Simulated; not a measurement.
Unnamed-code run on Tl (P-3m1, 2 atoms in the cell): self-consistent single point.

Method: PBE, norm-conserving files (source: dft) (plane waves; the unnamed code).

```
CELL_PARAMETERS angstrom
      1.72481    -2.98746     0.00000
      1.72481     2.98746     0.00000
      0.00000     0.00000     5.50344
ATOMIC_POSITIONS crystal
  Tl 0.33333 0.66667 0.25909
  Tl 0.66667 0.33333 0.75000
```

Reference input (self-consistent single point, DFT, PBE, plane waves, default PAW files): basis.ecutwfc = 30.9 Ry; kpoints.mp_grid.grid = 11 11 6; hamiltonian.xc = pbe; hamiltonian.pseudopotentials = {kind: paw} (the program's default PAW files); scf.occupations.method = gaussian; scf.occupations.width = 0.0073 Ry. This run's input differs from it in these lines:

Unnamed-code input:
```diff
@@ -10,3 +10,3 @@
 basis:
-  ecutwfc: 30.9 Ry
+  ecutwfc: 90.4 Ry
 kpoints:
@@ -15,3 +15,3 @@
   xc: pbe
-  pseudopotentials: { kind: paw }
+  pseudopotentials: { kind: nc, source: dft }
 scf:
```

Output, abridged:

```
SCF iter   1: F=—  HF=-3990.584613 eV  |F-HF|=—  |Δ(HF+E_count)|=         —  Δρ=1.35e-2  dr2=1.49e-1  ethr=3.10e-3  ⟨swp⟩=15.7  Hψ=15650  notcnv=0  defer=1
all-band conjugate gradients solve this SCF's bands
preconditioner: auto → Kerker (q_TF=auto, 2.396 Å⁻¹)
SCF iter   2: F=—  HF=-3990.543134 eV  |F-HF|=—  |Δ(HF+E_count)|=   4.15e-2  Δρ=7.49e-3  dr2=4.72e-2  ethr=5.74e-4  ⟨swp⟩=6.3  Hψ=4974  notcnv=0  defer=21
   [... lines left out ...]
SCF iter   4: F=—  HF=-3990.529055 eV  |F-HF|=—  |Δ(HF+E_count)|=   2.81e-4  Δρ=6.08e-4  dr2=1.82e-4  ethr=5.19e-6  ⟨swp⟩=3.7  Hψ=3939  notcnv=0  defer=19
SCF iter   5: F=—  HF=-3990.528993 eV  |F-HF|=—  |Δ(HF+E_count)|=   6.13e-5  Δρ=1.04e-4  dr2=5.05e-6  ethr=7.02e-7  ⟨swp⟩=3.4  Hψ=3749  notcnv=0  defer=19
SCF iter   6: F=—  HF=-3990.529104 eV  |F-HF|=—  |Δ(HF+E_count)|=   1.11e-4  Δρ=1.67e-5  dr2=1.42e-7  ethr=1.94e-8  ⟨swp⟩=4.0  Hψ=4191  notcnv=0  defer=19
SCF iter   7: F=-3990.529104 eV  HF=-3990.529104 eV  |F-HF|=2.05e-9  |Δ(HF+E_count)|=   1.64e-7  Δρ=2.86e-6  dr2=5.40e-9  ethr=3.85e-10  ⟨swp⟩=20.7  Hψ=15183  notcnv=0
SCF 1 converged in 7 iterations: F = -3990.529104 eV  dr2 = 5.40e-9
Free energy (F): -3990.529104 eV
Internal energy: -3990.522926 eV  (E = F + TS)
E sigma→0 (E₀):  -3990.526015 eV
Entropy (-TS):   -0.006178 eV (-3.089 meV/atom)
Fermi energy:    10.889945 eV
--- Forces (eV/Å), atoms counted from 1 ---
  atom   1  Tl     0.00000000    -0.00000000    -0.14586683
  atom   2  Tl     0.00000000     0.00000000     0.14586683
--- Stress (GPa, compression-positive) ---
        3.492206       0.000000      -0.000000
        0.000000       3.492206       0.000000
        0.000000       0.000000       3.874138
  P = ⅓ Tr σ = 3.6195 GPa (36.195 kbar)
  The stress holds the Pulay correction. Without it, at fixed plane waves, as pw.x and ABINIT print it: P = 3.6177 GPa
```

The run converged in 7 iterations. Against the reference run the pressure moves little (3.57 to 3.62 GPa) and the largest force hardly changes (0.145 to 0.146 eV/Å).

The starting cell has typed, rounded lattice constants, without a prior relaxation at this level. Its lattice was rescaled by up to half a per cent. One atom was moved a little off its site on purpose. The unnamed code's pressure includes its estimate of the finite-basis (Pulay) stress.

Cost on one core of a shared machine: roughly 30 s.
